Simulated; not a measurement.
# KF: response to strain

Start from KF in the rock salt structure (space group Fm-3m, No. 225; a = 5.4207 Å). Axes: x, y, z lie along the cube axes.

Strains are applied to the cell and any free atomic positions relax; under biaxial strain the out-of-plane vector relaxes too.

Computed with PBE (PAW; 420 eV plane waves; scalar-relativistic without spin-orbit coupling).

```json
[
 {"biaxial strain, plane normal [111], relaxed out of plane (%)": "-2.5", "out-of-plane strain (%)": "2.07"},
 {"biaxial strain, plane normal [111], relaxed out of plane (%)": "-2.08", "out-of-plane strain (%)": "1.73"},
 {"biaxial strain, plane normal [111], relaxed out of plane (%)": "-1.67", "out-of-plane strain (%)": "1.39"},
 {"biaxial strain, plane normal [111], relaxed out of plane (%)": "-1.25", "out-of-plane strain (%)": "?"},
 {"biaxial strain, plane normal [111], relaxed out of plane (%)": "-0.83", "out-of-plane strain (%)": "0.69"},
 {"biaxial strain, plane normal [111], relaxed out of plane (%)": "-0.42", "out-of-plane strain (%)": "0.35"},
 {"biaxial strain, plane normal [111], relaxed out of plane (%)": "0", "out-of-plane strain (%)": "0.00"}
]
```

**Question.** Fit ε⊥ = −νε + γε² (strains in %) to the rows shown and predict the withheld row.

**Answer.** Least squares on the printed values gives ν = 0.84 (the biaxial Poisson response) and γ = -0.003 (largest residual 0.00 %); this predicts 1.04 %, and the run gives 1.04 %, in agreement.

Whether these cells are dynamically stable was not tested.
